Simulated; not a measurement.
Given:

End structure of a Ru slab with (0001) or (111) faces (9 atoms a cell, 9 planes), at the in-plane lattice given:

```xyz
9
Lattice="2.7000 0.0000 0.0000 1.3500 2.3383 0.0000 0.0000 0.0000 34.5000" Properties=species:S:1:pos:R:3 pbc="T T T"
Ru     0.0000     0.0000     7.9942
Ru     2.7000     1.5588    10.0705
Ru     0.0000     0.0000    12.2295
Ru     2.7000     1.5588    14.4029
Ru     0.0000     0.0000    16.5536
Ru     2.7000     1.5588    18.7043
Ru     0.0000     0.0000    20.8777
Ru     2.7000     1.5588    23.0367
Ru     0.0000     0.0000    25.1130
```

Set-up: 9 atoms; mesh 12x12x1; 0.1 eV smearing; dipole correction on; all atoms relaxed; symmetry of the start imposed; no spin, no spin-orbit, no U.

Give the work function of the top face at the level PBE.

5.04 eV
